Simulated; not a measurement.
A run: YF3 with a change (pressure 5 GPa); Kohn–Sham DFT with the PBEsol functional, run with PAW and 420 eV plane waves, scalar-relativistic without spin-orbit coupling.

Input:

Input:
```yaml
crystal:
  lattice:
    - [6.3228356268, 0, 0]
    - [0, 6.7877893961, 0]
    - [0, 0, 4.3018760749]
  atoms:
    - { symbol: Y, position: [0.6303666185, 0.75, 0.9359288445] }
    - { symbol: Y, position: [0.3696333815, 0.25, 0.0640711555] }
    - { symbol: Y, position: [0.8696333815, 0.25, 0.4359288445] }
    - { symbol: Y, position: [0.1303666185, 0.75, 0.5640711555] }
    - { symbol: F, position: [0.1662281804, 0.4368836889, 0.3835284823] }
    - { symbol: F, position: [0.8337718196, 0.5631163111, 0.6164715177] }
    - { symbol: F, position: [0.3337718196, 0.5631163111, 0.8835284823] }
    - { symbol: F, position: [0.6662281804, 0.4368836889, 0.1164715177] }
    - { symbol: F, position: [0.6662281804, 0.0631163111, 0.1164715177] }
    - { symbol: F, position: [0.3337718196, 0.9368836889, 0.8835284823] }
    - { symbol: F, position: [0.8337718196, 0.9368836889, 0.6164715177] }
    - { symbol: F, position: [0.1662281804, 0.0631163111, 0.3835284823] }
    - { symbol: F, position: [0.5214933234, 0.25, 0.5845835141] }
    - { symbol: F, position: [0.4785066766, 0.75, 0.4154164859] }
    - { symbol: F, position: [0.9785066766, 0.75, 0.0845835141] }
    - { symbol: F, position: [0.0214933234, 0.25, 0.9154164859] }
basis: { ecutwfc: 420, ecutrho_ratio: 4, xc_grid: 2, fft_grid_basis: typed }
kpoints: { mp_grid: { grid: [4, 4, 6] } }
hamiltonian:
  xc: pbesol
  dispersion: none
  pseudopotentials: { kind: paw }
scf: { occupations: { method: fermi_dirac, width: 0.05 } }
relax: { f_tol: 0.01, max_steps: 60, cell: { stress_tol: 0.02, p_target: 5.0 } }
output: { forces: true, stress: true }
checkpoint: { write: state.ck, write_every: 1000 }
```

Output (explanatory and most iteration lines left out):

```
Relaxation: its limit of steps is 60 (relax.max_steps)
Pseudopotential: Y, paw, valence charge 11
Pseudopotential: F, paw, valence charge 7
Crystal: 16 atoms, lattice volume = 184.628 Å³
Basis set: ecut = 420 eV, 3617 PW (Γ), exchange–correlation on 90×96×60 points (8 copies of the dense FFT grid, shifted against one another)
Bands: 80, of which v1, the nominal top of the filled ones, is band 64 counted from 1 (63 counted from 0)
Symmetry: 8 space group operations
Space group: Pnma (ITA 62), of the structure as read, at distance tolerance 5.7e-5 Å
k-points: 36 of 96
Functional: x = pbesol(κ = 0.804, μ = 0.12345679012345678), c = pbesol(β = 0.046)
SCF iter   1: F=—  HF=-24818.608583 eV  |F-HF|=—  |Δ(HF+E_count)|=         —  Δρ=1.76e-2  dr2=3.58e-1  ethr=1.77e-3  ⟨swp⟩=5.9  Hψ=10706  notcnv=0
SCF iter   2: F=—  HF=-24818.508907 eV  |F-HF|=—  |Δ(HF+E_count)|=   9.97e-2  Δρ=2.83e-3  dr2=4.43e-3  ethr=2.80e-4  ⟨swp⟩=2.0  Hψ=4861  notcnv=0  defer=323
SCF 1 converged in 7 iterations: F = -24818.510366 eV  dr2 = 2.68e-8
relax step   1: F+E_penalty+E_count = -24818.51036641 eV  Δ(F+E_penalty+E_count) = +0.000e0 eV  max|allowed force component| = 3.534e-4 eV/Å  Δτ_max = 0.0000 Å  P = +2.989 GPa  Ω = 184.628 Å³  (7 SCF iters, dr2 threshold 1.00e-7 eV, accepted)
[... steps on the carried basis left out ...]
relax step   9: F+E_penalty+E_count = -24818.44607227 eV  Δ(F+E_penalty+E_count) = +1.003e-3 eV  max|allowed force component| = 2.530e-4 eV/Å  Δτ_max = 0.0000 Å  P = +4.989 GPa  Ω = 182.031 Å³  stress off target by 1.75e-2 GPa  SCF on the basis re-selected at this cell (its energy is not comparable with the rows above)  (6 SCF iters)
SCF converged after 6 iterations
Free energy (F): -24818.446072 eV
Internal energy: -24818.446072 eV  (E = F + TS)
E sigma→0 (E₀):  -24818.446072 eV
Fermi energy:    10.131456 eV
--- Forces (eV/Å), atoms counted from 1 ---
  atom   1  Y     -0.00025301     0.00000000     0.00002204
  atom   2  Y      0.00025301    -0.00000000    -0.00002204
  atom   3  Y      0.00025301     0.00000000     0.00002204
  atom   4  Y     -0.00025301    -0.00000000    -0.00002204
  atom   5  F     -0.00003283    -0.00005149     0.00011649
  atom   6  F      0.00003283     0.00005149    -0.00011649
  atom   7  F      0.00003283     0.00005149     0.00011649
  atom   8  F     -0.00003283    -0.00005149    -0.00011649
  atom   9  F     -0.00003283     0.00005149    -0.00011649
  atom  10  F      0.00003283    -0.00005149     0.00011649
  atom  11  F      0.00003283    -0.00005149    -0.00011649
  atom  12  F     -0.00003283     0.00005149     0.00011649
  atom  13  F      0.00013741     0.00000000    -0.00013415
  atom  14  F     -0.00013741    -0.00000000     0.00013415
  atom  15  F     -0.00013741    -0.00000000    -0.00013415
  atom  16  F      0.00013741     0.00000000     0.00013415
--- Stress (GPa, compression-positive) ---
        4.997290       0.000000       0.000000
        0.000000       4.987279       0.000000
        0.000000       0.000000       4.982529
  P = ⅓ Tr σ = 4.9890 GPa (49.890 kbar)
--- Relaxed structure (7 steps of the walk, 6 accepted, 2 SCFs on fresh bases) ---
  cell:  # Å, volume = 182.0313 Å³
    - [6.310563914419391, 0.0, 0.0]
    - [0.0, 6.757027905904696, 0.0]
    - [0.0, 0.0, 4.268959908669977]
  atoms:
    - { symbol: Y, position: [0.6301665086692946, 0.7499999999999999, 0.9351394173764445] }
    - { symbol: Y, position: [0.36983349133070553, 0.24999999999999997, 0.0648605826235555] }
    - { symbol: Y, position: [0.8698334913307055, 0.24999999999999997, 0.43513941737644457] }
    - { symbol: Y, position: [0.1301665086692945, 0.7499999999999999, 0.5648605826235555] }
    - { symbol: F, position: [0.16689166006726328, 0.4368272477147581, 0.3861218118840564] }
    - { symbol: F, position: [0.8331083399327369, 0.5631727522852419, 0.6138781881159434] }
    - { symbol: F, position: [0.3331083399327367, 0.5631727522852419, 0.8861218118840567] }
    - { symbol: F, position: [0.6668916600672632, 0.4368272477147581, 0.11387818811594347] }
    - { symbol: F, position: [0.6668916600672632, 0.06317275228524195, 0.11387818811594347] }
    - { symbol: F, position: [0.3331083399327367, 0.9368272477147577, 0.8861218118840567] }
    - { symbol: F, position: [0.8331083399327369, 0.9368272477147577, 0.6138781881159434] }
    - { symbol: F, position: [0.16689166006726328, 0.06317275228524195, 0.3861218118840564] }
    - { symbol: F, position: [0.5209584928730571, 0.24999999999999997, 0.582773639212693] }
    - { symbol: F, position: [0.479041507126943, 0.7499999999999999, 0.41722636078730707] }
    - { symbol: F, position: [0.9790415071269429, 0.7499999999999999, 0.082773639212693] }
    - { symbol: F, position: [0.02095849287305713, 0.24999999999999997, 0.9172263607873071] }
```

Load acts through the strain it causes; cell and atoms are relaxed under it. No phonon test of stability was made. No other phases were tried under pressure. The cell was made from YF₃ (space group Pnma, No. 62) by this change: pressure 5 GPa.
